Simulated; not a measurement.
## How the formation enthalpy of Mo₂N (I4₁/amd, No. 141; start mp-27953) moves with the method

No measured value is used here.

```csv
level (code),value (eV/atom)
LDA,-0.549
PBE,[?]
PBEsol,-0.409
PBE-D3(BJ),-0.337
PBE-D4,-0.386
```

Question: What belongs in the gaps?

Answer: 
- PBE, value (eV/atom): -0.266

LDA, PBE, PBEsol, PBE-D3(BJ), PBE-D4: the relaxation could not lower the start's symmetry, so the cell can be a saddle point above a distorted one. Each level is taken at its own relaxed cell. A second code gives formation enthalpies about 0.08 eV per N atom lower than the program's. The program's density-functional and Hartree–Fock values are scalar-relativistic unless marked +SOC, with PAW data made under PBE.

A start named mp-… is a Materials Project structure, which can be a computed phase never made.
